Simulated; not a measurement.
**A computed series for GeTe: response to strain**

The reference is GeTe (space group R3m, No. 160; a rhombohedrally distorted rock-salt structure).

```xyz
2
Lattice="2.0935 1.2087 3.6868 -2.0935 1.2087 3.6868 0.0000 -2.4174 3.6868" Properties=species:S:1:pos:R:3 pbc="T T T"
Ge     0.0000     0.0000     2.5643
Te     0.0000     0.0000     8.4961
```

Cartesian axes are those of the cell as printed.

Strains are applied to the cell and any free atomic positions relax; under stress the whole cell relaxes.

The values are results of r2SCAN, PAW, 500 eV (no spin-orbit coupling), not measurements.

Notes on the quantities. band gap: an upper bound: an edge found on the path is not a true extremum; the base alone; pressure: mean of the normal stresses, compression positive.

| variant | space group | band gap | volume per atom | pressure |
|---|---|---|---|---|
| base | R3m (No. 160) | 0.64 eV | 27.99 Å³ | 0.0 GPa |
| isotropic strain −5.25 % | R3m (No. 160) | zero | 23.81 Å³ | [?] |
| isotropic strain −1.34 % | R3m (No. 160) | 0.48 eV | 26.88 Å³ | [?] |
| uniaxial strain ε_xx = −2.08 % | Cm (No. 8) | 0.39 eV | 27.40 Å³ | 9.7 kbar |
| uniaxial strain ε_yy = +1.34 % | Cm (No. 8) | 0.57 eV | 28.36 Å³ | -5.5 kbar |
| uniaxial strain ε_yy = +1.44 % | Cm (No. 8) | 0.57 eV | 28.39 Å³ | -5.9 kbar |
| tensor shear ε_xz = +1.65 % | P1 (No. 1) | 0.49 eV | 27.98 Å³ | 1.1 kbar |
| uniaxial stress, 0.5 GPa compression along z | R3m (No. 160) | 0.66 eV | 27.65 Å³ | – |

Question: Some entries are withheld; estimate them.

Answer: 
- isotropic strain −5.25 %, pressure: 8.4 GPa
- isotropic strain −1.34 %, pressure: 16.1 kbar

The mesh was chosen for an insulator and is coarse for the gapless case. With Te present, leaving out spin-orbit coupling can change the band edges. Beyond what the load breaks, stability against distortions was not tested. All final runs are without spin polarisation. No dispersion term is included. A zero or small gap of GeTe under isotropic strain −5.25 % can be the functional's error rather than a property of the material.
